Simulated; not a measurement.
Starting structure for Cu on the 1x1 (111) surface of fcc Al, one in a 2x2 cell, started at the site 'hollow Al-Al-Al over Al at depth 2.3 Å'.

```xyz
17
Lattice="5.7162 0.0000 0.0000 -2.8581 4.9504 0.0000 0.0000 0.0000 26.5000" Properties=species:S:1:pos:R:3 pbc="T T T"
Al     0.0000     1.6501     9.7631
Al    -1.4290     4.1253     9.7631
Al     2.8581     1.6501     9.7631
Al     1.4290     4.1253     9.7631
Al     1.4290     0.8251    12.1036
Al     0.0000     3.3002    12.1036
Al     4.2871     0.8251    12.1036
Al     2.8581     3.3002    12.1036
Al     0.0000     0.0000    14.3964
Al    -1.4290     2.4752    14.3964
Al     2.8581     0.0000    14.3964
Al     1.4290     2.4752    14.3964
Al     0.0000     1.6501    16.7369
Al    -1.4290     4.1253    16.7369
Al     2.8581     1.6501    16.7369
Al     1.4290     4.1253    16.7369
Cu     0.0000     0.0000    18.7369
```

These are PBE (plane waves to 420 eV, PAW) values and carry that method's errors.

Model: 17-atom slab, 7.0 Å thick at the start under the adsorbate (thin: gaps and levels are the slab's own), 6x6x1 mesh, Fermi-Dirac 0.1 eV, dipole correction, 8 atoms held, the rest relaxed; symmetry of the start imposed; no spin, no spin-orbit, no U, no dispersion correction. Held atoms (counted from 1): 1, 2, 3, 4, 5, 6, 7, 8.

**Question.** Which atoms move most when this structure relaxes, how far, and what energy is gained?

**Answer.** the energy falls by 0.16 eV. At the end it is bonded to 3 Al. In PBE it is, or lies within 0.03 eV of, the lowest of the starts that converged. Moves over a fifth of the largest (Å, atoms counted from 1):

```csv
atom,Δx,Δy,Δz
Cu17,0.00,0.00,-0.27
Al9,0.00,0.00,0.06
Al13,0.00,0.05,0.02
Al14,0.05,-0.03,0.02
Al16,-0.05,-0.03,0.02
```

Path of the relaxation:

```
step  E − E_final (eV)  largest force component (eV/Å)
----  ----------------  ------------------------------
1                0.161                           1.003
2                0.034                           0.542
3                0.003                           0.153
4                0.000                           0.015
5                0.000                           0.015
```
